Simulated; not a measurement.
This concerns the energy change on adding 3 CH3 to slab B from C2H6 (gas). Reaction: cell B + 3/2 C2H6 (gas) → cell A. A negative value means that the right-hand side lies lower.

Cell A: a slab of Si (diamond, Fd-3m) cut along (100), 48 atoms, square cell of 7.74 Å (59.8 Å²), symmetry P2 within 0.02 Å, 10.1 Å thick under 16 Å of vacuum, in-plane vectors held at the crystal's; planes from bottom to top: H8 | Si4 × 6 | C4H12, its two faces unlike (dipole correction applied); added, foreign or displaced atoms, above the top plane and below the bottom plane: two times C2H6Si2 bound through Si to 2 Si at 2.37 Å; eight times H bound to 1 Si at 1.48 Å; against B it holds 3 CH3 more, on a cell with four atoms a plane; spin state with PBE: run without spin, k-point mesh 3×3×1.
```
CELL_PARAMETERS angstrom
      7.73573     0.00000     0.00000
      0.00000     7.73573     0.00000
      0.00000     0.00000    25.84446
ATOMIC_POSITIONS crystal
  Si 0.99905 0.99092 0.34399
  Si 0.00095 0.50908 0.34399
  Si 0.49905 0.99092 0.34399
  Si 0.50095 0.50908 0.34399
  Si 0.24916 0.99002 0.39575
  Si 0.25084 0.50998 0.39575
  Si 0.74916 0.99002 0.39575
  Si 0.75084 0.50998 0.39575
  Si 0.25000 0.25000 0.44343
  Si 0.25000 0.75000 0.45297
  Si 0.75000 0.25000 0.44343
  Si 0.75000 0.75000 0.45297
  Si 0.00000 0.25000 0.49493
  Si 0.00000 0.75000 0.50660
  Si 0.50000 0.25000 0.49493
  Si 0.50000 0.75000 0.50660
  Si 0.00179 0.01534 0.55343
  Si 0.99821 0.48466 0.55343
  Si 0.50179 0.01534 0.55343
  Si 0.49821 0.48466 0.55343
  Si 0.25193 0.09385 0.60077
  Si 0.24807 0.40615 0.60077
  Si 0.75193 0.09385 0.60077
  Si 0.74807 0.40615 0.60077
  H  0.99881 0.15163 0.31304
  H  0.99858 0.85640 0.30334
  H  0.00142 0.64360 0.30334
  H  0.00119 0.34837 0.31304
  H  0.49881 0.15163 0.31304
  H  0.49858 0.85640 0.30334
  H  0.50142 0.64360 0.30334
  H  0.50119 0.34837 0.31304
  C  0.25460 0.01453 0.67085
  H  0.34377 0.09271 0.69421
  H  0.12594 0.02347 0.68849
  H  0.29722 0.87946 0.67306
  C  0.24540 0.48547 0.67085
  H  0.20278 0.62054 0.67306
  H  0.15623 0.40729 0.69421
  H  0.37406 0.47653 0.68849
  C  0.75460 0.01453 0.67085
  H  0.84377 0.09271 0.69421
  H  0.62594 0.02347 0.68849
  H  0.79722 0.87946 0.67306
  C  0.74540 0.48547 0.67085
  H  0.70278 0.62054 0.67306
  H  0.65623 0.40729 0.69421
  H  0.87406 0.47653 0.68849
```

Cell B: a slab of Si (diamond, Fd-3m) cut along (100), 36 atoms, square cell of 7.74 Å (59.8 Å²), symmetry Pm within 0.02 Å, 10.4 Å thick under 15 Å of vacuum, in-plane vectors held at the crystal's; planes from bottom to top: H4 | Si4H4 | Si4 × 5 | CH | H2, its two faces unlike (dipole correction applied); added, foreign or displaced atoms, above the top plane and below the bottom plane and within the planes: CH3Si2 bound through Si to 2 Si at 2.34 Å; Si bound to 3 Si at 2.31–2.33 Å; six times H bound to 1 Si at 1.50 Å; two times H bound to 1 Si at 1.51 Å; spin state with PBE: net moment 1.0 μB a cell, k-point mesh 3×3×1.
```
CELL_PARAMETERS angstrom
      7.73573     0.00000     0.00000
      0.00000     7.73573     0.00000
      0.00000     0.00000    25.47876
ATOMIC_POSITIONS crystal
  Si 0.99846 0.97921 0.34896
  Si 0.99848 0.48931 0.34874
  Si 0.50155 0.97922 0.34896
  Si 0.50156 0.48931 0.34875
  Si 0.25000 0.02234 0.39868
  Si 0.25002 0.53693 0.39806
  Si 0.75000 0.02689 0.39977
  Si 0.75002 0.53651 0.39973
  Si 0.24997 0.27961 0.44707
  Si 0.25000 0.77837 0.45606
  Si 0.74997 0.28139 0.45013
  Si 0.75000 0.78176 0.45622
  Si 0.00408 0.27788 0.50051
  Si 0.99983 0.77396 0.51096
  Si 0.49587 0.27788 0.50051
  Si 0.50017 0.77396 0.51096
  Si 0.00876 0.03806 0.55916
  Si 0.99337 0.51140 0.56014
  Si 0.49124 0.03806 0.55916
  Si 0.50662 0.51141 0.56014
  Si 0.25000 0.12489 0.60975
  Si 0.25000 0.43394 0.60285
  Si 0.75000 0.16416 0.58588
  Si 0.75000 0.44784 0.61401
  H  0.99813 0.05689 0.29516
  H  0.99439 0.78755 0.33994
  H  0.99511 0.55405 0.29336
  H  0.99864 0.29538 0.34373
  H  0.50193 0.05690 0.29517
  H  0.50551 0.78755 0.33994
  H  0.50503 0.55403 0.29336
  H  0.50128 0.29537 0.34373
  C  0.25001 0.03683 0.67917
  H  0.13480 0.08133 0.70041
  H  0.25001 0.89483 0.67866
  H  0.36522 0.08133 0.70041
```

Reference: an isolated C2H6 molecule (singlet) in a box of 13 × 13 × 14 Å.

Computed with an electronic-structure code (plane waves, PAW), the program's default PAW set, cutoff 420 eV, 500 eV for r2SCAN. The structures are at rest with PBE, within the held lattices; other levels are single points on them. HSE06 runs on coarser k-point meshes, mended by the PBE difference between the two meshes. Neutral cells; Fermi-Dirac smearing of at most 0.05 eV in the solids, energies taken to zero width. The lattices are those relaxed with PBE, so at other levels the solids can be strained, which adds to the spread. Larger cells are relaxed from a start prepared with the learned potential CHGNet, on a coarser mesh till forces fall under 0.03 eV/Å, which some starts already meet. A dispersion term (D3(BJ), or D4 for r2SCAN) was computed beside these levels and is taken off wherever the name lacks it. The PAW files were made for PBE and serve at the other functionals too. Space groups of crystals are read within 0.01 Å. No zero-point or thermal terms. No structure search was made; lower ones may exist. No search over spin orders was made beyond those shown. No correction for cell size. The H-covered bottom faces differ too: in cell B the SiH2 groups tilt alike, which keeps the H atoms of neighbours apart, while in cell A they stand nearly upright with these H atoms crowded. The energy change therefore includes this strain of cell A's bottom face, which makes it less negative than the bonding of CH3 alone would. Cell A has symmetry P2 within 0.02 Å and got no random move, so less symmetric positions, which may lie lower, weren't tried. Cell B has symmetry Pm within 0.02 Å and got no random move, so less symmetric positions, which may lie lower, weren't tried.

Estimate the value that r2SCAN returns for this input.

-2.79 eV, for cell B + 3/2 C2H6 (gas) → cell A.

List the value at the remaining levels and say how far they part.


```csv
Level,value (eV),less r2SCAN
PBE,-2.38,0.41
HSE06,-2.68,0.11
```

The levels shown span 0.41 eV, from r2SCAN (-2.79) to PBE (-2.38).

The program is an electronic-structure code.
